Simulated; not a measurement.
Cost and result by functional for the surface energy, mean of two unlike faces, of the (101) surface of NbP in its 1x1 cell (cut with top plane P, bottom plane P), outermost plane spacing 1.07 Å at the top face in the ideal cut, smaller at the bottom face, in the program (plane waves, PAW). Single points on the PBE structure, on one kind of machine; costs are rough ratios of the slab run's core time (references not counted) to the cheapest single point. r2SCAN's cost holds its higher cutoff (500 against 420 eV). Differences are taken against r2SCAN for comparison alone: no measured value is at hand, so the table doesn't rank accuracy.

Set-up: 16 atoms, Nb8P8, 12.0 Å thick at the start; mesh 12x7x1; 0.1 eV smearing; dipole correction on; all atoms relaxed; held to the part of the start's symmetry that mesh and held atoms allow; no spin, no spin-orbit, no U. These notes are the PBE run's.

| functional | relative cost | surface energy, mean of two unlike faces, (J/m²) | less r2SCAN (J/m²) |
|---|---|---|---|
| LDA | 1 | 2.82 | 0.27 |
| RPBE | 1 | 2.20 | -0.35 |
| PBEsol | 1 | 2.70 | 0.15 |
| r2SCAN | 2 | 2.55 | 0.00 |
| PBE (the relaxed run's value) | – | 2.40 | -0.15 |

The values span 0.62 J/m², while the single points' costs differ by a factor of roughly 2. Differences are of unrounded values.

The program is a code for electronic structure.
